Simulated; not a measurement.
A structure of (SrTiO3)4/(SrHfO3)4 cubic perovskite (001) superlattice on SrHfO3 (SrHfO3 held in this type, which need not be the stable form; untilted and non-polar, as the cell's symmetry holds it, where a distortion can lie lower) off equilibrium:

```xyz
40
Lattice="4.1504 0.0000 0.0000 0.0000 4.1504 0.0000 0.0000 0.0000 31.8396" Properties=species:S:1:pos:R:3 pbc="T T T"
Sr     0.0000     0.0000     0.0000
O      2.0752     2.0752     0.0000
Ti     2.0752     2.0752     1.9048
O      2.0752     0.0000     1.9048
O      0.0000     2.0752     1.9048
Sr     0.0000     0.0000     3.8095
O      2.0752     2.0752     3.8095
Ti     2.0752     2.0752     5.7143
O      2.0752     0.0000     5.7143
O      0.0000     2.0752     5.7143
Sr     0.0000     0.0000     7.6190
O      2.0752     2.0752     7.6190
Ti     2.0752     2.0752     9.5238
O      2.0752     0.0000     9.5238
O      0.0000     2.0752     9.5238
Sr     0.0000     0.0000    11.4286
O      2.0752     2.0752    11.4286
Ti     2.0752     2.0752    13.3333
O      2.0752     0.0000    13.3333
O      0.0000     2.0752    13.3333
Sr     0.0000     0.0000    15.2381
O      2.0752     2.0752    15.2381
Hf     2.0752     2.0752    17.3133
O      2.0752     0.0000    17.3133
O      0.0000     2.0752    17.3133
Sr     0.0000     0.0000    19.3885
O      2.0752     2.0752    19.3885
Hf     2.0752     2.0752    21.4637
O      2.0752     0.0000    21.4637
O      0.0000     2.0752    21.4637
Sr     0.0000     0.0000    23.5389
O      2.0752     2.0752    23.5389
Hf     2.0752     2.0752    25.6140
O      2.0752     0.0000    25.6140
O      0.0000     2.0752    25.6140
Sr     0.0000     0.0000    27.6892
O      2.0752     2.0752    27.6892
Hf     2.0752     2.0752    29.7644
O      2.0752     0.0000    29.7644
O      0.0000     2.0752    29.7644
```

Computed with PBE (plane waves to 420 eV, PAW). Scalar-relativistic, without spin–orbit coupling; the runs are not spin-polarised. Its k-point mesh 6×6×1, Fermi–Dirac width 0.01 eV.

Task: What forces act on the atoms (eV/Å, in the order given), and what is the pressure?

Result: 
```tsv
atom	Fx	Fy	Fz
Sr1	0.000	0.000	0.225
O2	0.000	0.000	-0.027
Ti3	0.000	0.000	-0.216
O4	0.000	0.000	-0.023
O5	0.000	0.000	-0.023
Sr6	0.000	0.000	0.024
O7	0.000	0.000	0.031
Ti8	0.000	0.000	-0.002
O9	0.000	0.000	-0.002
O10	0.000	0.000	-0.002
Sr11	0.000	0.000	0.000
O12	0.000	0.000	0.000
Ti13	0.000	0.000	0.002
O14	0.000	0.000	0.002
O15	0.000	0.000	0.002
Sr16	0.000	0.000	-0.024
O17	0.000	0.000	-0.031
Ti18	0.000	0.000	0.216
O19	0.000	0.000	0.023
O20	0.000	0.000	0.023
Sr21	0.000	0.000	-0.225
O22	0.000	0.000	0.027
Hf23	0.000	0.000	0.176
O24	0.000	0.000	0.017
O25	0.000	0.000	0.017
Sr26	0.000	0.000	-0.022
O27	0.000	0.000	-0.037
Hf28	0.000	0.000	0.002
O29	0.000	0.000	0.001
O30	0.000	0.000	0.001
Sr31	0.000	0.000	0.000
O32	0.000	0.000	0.000
Hf33	0.000	0.000	-0.002
O34	0.000	0.000	-0.001
O35	0.000	0.000	-0.001
Sr36	0.000	0.000	0.022
O37	0.000	0.000	0.037
Hf38	0.000	0.000	-0.176
O39	0.000	0.000	-0.017
O40	0.000	0.000	-0.017
```

Pressure: -4.31 GPa.
